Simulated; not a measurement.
Defect migration in LaNbO4 (I4_1/a): interstitial H, charge state +1. The step: several atoms move together, H the farthest; the atom moves 2.13 Å along (-0.13, -0.05, 0.17) of the unit cell; the moving atom starts with neighbours O at 1.00, O at 1.80 Å and ends with O at 0.98, O at 2.11 Å. A PBE band (plane-wave PAW, the Γ point alone, 96 host sites, 57 SCF runs with any check of the saddle's order, static, no finite-size correction) gives a forward barrier of 0.43 eV. The saddle point's order was not checked. The charge state is imposed; whether it is stable for some Fermi level was not computed. Sites that were not tried may lie lower.

Single points at the band's start and saddle point can refine it. Rough cost of one point, in units of the band's mean SCF on the same machine:

```
Level                                             Cost of one point
------------------------------------------------  -----------------
PBE, a 2×2×2 k-point mesh shifted by half a step            about 8
r2SCAN at 500 eV, the Γ point alone                         about 3
```

Question: Which of these move the barrier by more than 0.1 eV, and how far does each move it?

Answer: Not one does. PBE, a 2×2×2 k-point mesh shifted by half a step: 0.00 eV; r2SCAN at 500 eV, the Γ point alone: +0.06 eV. Each functional is compared with PBE at the same k-points.

The program is a code for electronic structure.
